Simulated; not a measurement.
Start from SiC (space group P6_3mc, No. 186).

SiC has the hexagonal space group P6₃mc (No. 186), Pearson symbol hP8. Conventional cell: a = b = 3.094 Å, c = 10.129 Å, α = β = 90.00°, γ = 120.00°. Si1 on 2a sees 4 C at 1.893–1.899 Å (tetrahedral). Si2 on 2b sees 4 C at 1.896–1.905 Å (tetrahedral). C1 on 2a sees 4 Si at 1.896–1.899 Å (tetrahedral). C2 on 2b sees 4 Si at 1.893–1.905 Å (tetrahedral). (Neighbours: up to the widest gap in distance over summed covalent radii, below 1.35, at either atom.)

Level of theory: Kohn–Sham DFT with the PBE functional, run with PAW and 420 eV plane waves, scalar-relativistic without spin-orbit coupling.

Base values:

- Pressure = 0.00 GPa
- Smallest direct gap = 3.34 eV

It is then changed as follows: the cell is scaled by 0.9825 in all directions, atoms relaxed at fixed cell.

**Question.** What does the calculation give for the mean gap deformation potential ΔEg/Δln V (Eg being the fundamental, indirect gap), pressure, energy relative to the base and smallest direct gap after the change?

**Answer.** The mean gap deformation potential ΔEg/Δln V of the fundamental gap (indirect, Γ to M, 2.22 eV before and 2.23 eV after) amounts to -0.2 eV; the pressure (mean of the normal stresses, compression positive) goes from zero to 12.52 GPa; the energy grows by 20 meV/atom; the smallest direct gap increases by 0.02 eV, from 3.34 eV to 3.36 eV.

The cells carry an imposed strain or load. No phonon test of stability was made.
